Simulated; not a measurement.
Consider the following.

End structure of the (110) surface of tetragonal HfO2 (a metastable polymorph) in its 1x1 cell (cut with top plane 2 Hf, bottom plane 2 Hf), relaxed from an ideal cut (the real face may reconstruct), outermost plane spacing 1.27 Å in the ideal cut (one of several cuts of this face), with 2 Hf a cell over the bulk's ratio, from a spin-polarised start:

```xyz
32
Lattice="5.0973 0.0000 0.0000 0.0000 5.2641 0.0000 0.0000 0.0000 29.0000" Properties=species:S:1:pos:R:3 pbc="T T T"
Hf     2.5487     0.0000     8.2545
Hf     0.0000     2.6320     8.2545
O      3.8231     1.1854     9.4093
O      3.8229     3.8174     9.4093
O      1.2744     1.4467     9.4093
O      1.2743     4.0787     9.4093
Hf     0.0000     0.0000    10.6568
Hf     2.5487     2.6320    10.6568
O      1.2753     1.0150    11.9489
O      1.2733     3.6470    11.9489
O      3.8240     1.6170    11.9489
O      3.8220     4.2490    11.9489
Hf     2.5487     0.0000    13.2264
Hf     0.0000     2.6320    13.2264
O      3.8230     1.0181    14.5000
O      3.8230     3.6501    14.5000
O      1.2743     1.6139    14.5000
O      1.2743     4.2460    14.5000
Hf     0.0000     0.0000    15.7736
Hf     2.5487     2.6320    15.7736
O      1.2733     1.0150    17.0511
O      1.2753     3.6470    17.0511
O      3.8220     1.6170    17.0511
O      3.8240     4.2490    17.0511
Hf     2.5487     0.0000    18.3432
Hf     0.0000     2.6320    18.3432
O      3.8229     1.1854    19.5907
O      3.8231     3.8174    19.5907
O      1.2743     1.4467    19.5907
O      1.2744     4.0787    19.5907
Hf     0.0000     0.0000    20.7455
Hf     2.5487     2.6320    20.7455
```

Model: 32-atom slab, Hf12O20, 12.7 Å thick at the start, 5x5x1 mesh, Fermi-Dirac 0.025 eV, dipole correction, all atoms relaxed; symmetry of the start imposed; spin-polarised from one start with parallel moments (other orders not tried), no spin-orbit, no U. The starting moment vanished.

Question: What electron affinity (the ionisation potential less the bulk band gap) does PBE give?

Answer: 4.11 eV

Question: What is the computed ionisation potential (bulk valence edge below the top vacuum level) (PBE)?

Answer: 8.78 eV
